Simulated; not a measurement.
TiO2, response to strain

Take TiO$_{2}$ in the anatase structure (space group I4_1/amd, No. 141) as the base.

```yaml
crystal:
  lattice:
    - [-1.88489, 1.88489, 4.77584]
    - [1.88489, -1.88489, 4.77584]
    - [1.88489, 1.88489, -4.77584]
  atoms:
    - { symbol: Ti, position: [0.75000, 0.25000, 0.50000] }
    - { symbol: Ti, position: [0.00000, 0.00000, 0.00000] }
    - { symbol: O, position: [0.54247, 0.04247, 0.50000] }
    - { symbol: O, position: [0.79247, 0.79247, 0.00000] }
    - { symbol: O, position: [0.20753, 0.20753, 0.00000] }
    - { symbol: O, position: [0.95753, 0.45753, 0.50000] }
```

Strains are applied to the cell and any free atomic positions relax.

Calculations: PBEsol/PAW, scalar-relativistic without spin-orbit coupling.

Notes on the quantities. pressure: mean of the normal stresses, compression positive.

```
isotropic strain (%)  pressure (GPa)
--------------------  --------------
0                                0.0
0.6                             -3.5
1.2                                ?
1.8                             -9.6
2.4                            -12.2
3                              -14.6
```

Task: Fit P = P₀ − Bδ + Cδ² with δ = (1 + ε)³ − 1 to the rows shown and predict the withheld row.

Result: Least squares on the printed values gives P₀ = 0.0 GPa, B = 199 GPa (at held cell shape), C = 454 GPa (largest residual 0.0 GPa); this predicts -6.7 GPa, and the run gives -6.6 GPa, in agreement.

No phonon test of stability was made. The final runs are not spin-polarised.
